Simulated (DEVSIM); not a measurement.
Device: Mo/Ta2O5/n-GaAs capacitor, at 300 K.

```tsv
layer (left to right)	material	thickness (nm)	Nd (cm⁻³)
1	Ta2O5	3.70	-
2	GaAs	18000	6.5e13
```

Metal gate on the left, work function 4.6 eV. Fixed charge at the semiconductor interface 0 cm⁻² (in units of +e); no interface traps.

This is a model device: material constants are rounded textbook-type values typed into the input, and sizes, dopings and lifetimes were drawn at random. Values at 300 K.

```
parameter      Ta2O5    GaAs
-------------  -----  ------
gap (eV)         4.4   1.424
affinity (eV)    3.3    4.07
permittivity      24    12.9
Nc (cm⁻³)          -  4.7e17
Nv (cm⁻³)          -    9e18
```

Simulated with DEVSIM: 1D Poisson equation in equilibrium, Boltzmann statistics, complete ionisation; no quantum confinement or tunnelling. Metal contacts follow the ideal Schottky-Mott rule: no Fermi-level pinning, no interface dipoles.

**Question.** Tabulate band edges, carrier densities and field at -0.3 V on the gate.

**Answer.** Energies count from the Fermi level of the right contact; mesh points crowd at the junctions.

| x (μm) | Ec (eV) | Ev (eV) | n (cm⁻³) | p (cm⁻³) | field (V/cm) |
|---|---|---|---|---|---|
| 0.000 | 1.600 | -2.800 | < 1e2 | < 1e2 | -1700 |
| 0.001214 | 1.600 | -2.800 | < 1e2 | < 1e2 | -1700 |
| 0.002753 | 1.599 | -2.800 | < 1e2 | < 1e2 | -1700 |
| 0.003914 | 0.829 | -0.595 | 5500 | 9.2e8 | -3200 |
| 0.007042 | 0.828 | -0.596 | 5700 | 8.8e8 | -3200 |
| 0.01341 | 0.826 | -0.598 | 6200 | 8.2e8 | -3200 |
| 0.02877 | 0.821 | -0.603 | 7500 | 6.7e8 | -3200 |
| 0.08847 | 0.802 | -0.622 | 16000 | 3.2e8 | -3200 |
| 0.2171 | 0.762 | -0.662 | 73000 | 6.9e7 | -3000 |
| 0.5206 | 0.674 | -0.750 | 2200000 | 2300000 | -2800 |
| 1.253 | 0.496 | -0.928 | 2.2e9 | 2300 | -2100 |
| 4.098 | 0.236 | -1.188 | 5.2e13 | < 1e2 | -110 |
| 9.594 | 0.230 | -1.194 | 6.5e13 | < 1e2 | ≈ 0 |
| 14.64 | 0.230 | -1.194 | 6.5e13 | < 1e2 | ≈ 0 |
| 16.98 | 0.230 | -1.194 | 6.5e13 | < 1e2 | ≈ 0 |
| 17.58 | 0.230 | -1.194 | 6.5e13 | < 1e2 | ≈ 0 |
| 17.83 | 0.230 | -1.194 | 6.5e13 | < 1e2 | ≈ 0 |
| 17.93 | 0.230 | -1.194 | 6.5e13 | < 1e2 | ≈ 0 |
| 17.98 | 0.230 | -1.194 | 6.5e13 | < 1e2 | ≈ 0 |
| 18.00 | 0.230 | -1.194 | 6.5e13 | < 1e2 | ≈ 0 |
| 18.00 | 0.230 | -1.194 | 6.5e13 | < 1e2 | ≈ 0 |
| 18.00 | 0.230 | -1.194 | 6.5e13 | < 1e2 | ≈ 0 |
